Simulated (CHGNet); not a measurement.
## Antifluorite Na2O

Calculation: the machine-learned potential CHGNet 0.3.0 (trained on PBE and PBE+U data).

Cell (relaxed at this level):

```cif
data_Na8O4
_chemical_formula_sum 'Na8 O4'
_space_group_name_H-M_alt 'Fm-3m'
_space_group_IT_number 225
_space_group_name_Hall '-F 4 2 3'
_cell_length_a 5.61743
_cell_length_b 5.61743
_cell_length_c 5.61743
_cell_angle_alpha 90.000
_cell_angle_beta 90.000
_cell_angle_gamma 90.000
loop_
_atom_site_label
_atom_site_type_symbol
_atom_site_symmetry_multiplicity
_atom_site_Wyckoff_symbol
_atom_site_fract_x
_atom_site_fract_y
_atom_site_fract_z
_atom_site_occupancy
Na1 Na 8 c 0.25000 0.25000 0.25000 1
O1 O 4 a 0.00000 0.00000 0.00000 1
```
(The calculation used a cell of 3 atoms; values per cell refer to that cell.)

```yaml
equilibrium_lattice_constant_a: 5.617 Å
equilibrium_volume_per_atom: 14.77 Å³/atom
```

Measured, for comparison: lattice constant a 5.55 Å, equilibrium volume per atom 14.25 Å³/atom (room temperature, no zero-point or thermal correction; as tabulated in Shukla et al. (1998), arXiv:cond-mat/9803380). Computed (rounded) less measured: lattice constant a +1.2 %, equilibrium volume per atom +3.6 %.

A machine-learned potential is trained on density-functional data: it inherits that level's misses and adds fitting errors of its own.
